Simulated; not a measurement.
An input (DFT with PBEsol-D3(BJ), PAW potentials and a 420 eV plane-wave cutoff, no spin-orbit coupling, earlier PAW set):

Input:
```yaml
crystal:
  lattice:
    - [2.9838690064, 0, 0]
    - [-1.4919345032, 2.5841063611, 0]
    - [0, 0, 9.535370497]
  atoms:
    - { symbol: B, position: [0.3333333333, 0.6666666667, 0.25] }
    - { symbol: B, position: [0.6666666667, 0.3333333333, 0.75] }
    - { symbol: S, position: [0.3333333333, 0.6666666667, 0.6169954462] }
    - { symbol: S, position: [0.6666666667, 0.3333333333, 0.1169954462] }
    - { symbol: S, position: [0.6666666667, 0.3333333333, 0.3830045538] }
    - { symbol: S, position: [0.3333333333, 0.6666666667, 0.8830045538] }
basis: { ecutwfc: 420, ecutrho_ratio: 4, xc_grid: 2, fft_grid_basis: typed }
kpoints: { mp_grid: { grid: [18, 18, 5] } }
hamiltonian:
  xc: pbesol
  dispersion: d3bj
  pseudopotentials: { paw: { folder: ./paw }, kind: paw }
scf: { occupations: { method: fermi_dirac, width: 0.05 }, convergence: { dr2_threshold: 0.0000000006 } }
output: { forces: true, stress: true }
checkpoint: { write: state.ck, write_every: 1000 }
```

Problem. Which symmetry and how many k-points will the program report, and about how many plane waves at Γ?

Solution. Space group P63/mmc (ITA 194) with 24 operations, k-points 111 of 1620, and 1399 plane waves at Γ.

Stability against distortions was not tested. All final runs are without spin polarisation. The cell was made from WS2 by this change: W → B; the result is a hypothetical phase, not in the database extracts checked.
